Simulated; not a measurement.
Consider BaPbO3 (space group Imma, No. 74; a = 6.0219 Å, b = 8.5138 Å, c = 6.1116 Å). Axes: x, y, z lie along a, b, c of the conventional cell.

Method: PBEsol (plane waves to 420 eV, PAW, no SOC).

The change: uniaxial strain ε_xx = +2.24 %, all other strain components held at zero, atoms relaxed at fixed cell.

### Question
Predict the stress tensor and what it implies for the stiffness.

### Answer
Stress of the strained cell less that of the base (GPa, compression positive):
```
  -4.02    0.00    0.00
   0.00   -1.25    0.00
   0.00    0.00   -1.61
```

Then −Δσ_ii/ε with ε = 0.0224 gives secant stiffness values (nonlinear terms included at this strain): C11 ≈ 179 GPa, C12 ≈ 56 GPa and C13 ≈ 72 GPa.

As a check, the harmonic strain energy −½ V₀ Δσ:ε is 4.4 meV/atom; the computed energy rise is 4.5 meV/atom.

Stability against distortions was not tested.

The program is a first-principles code.
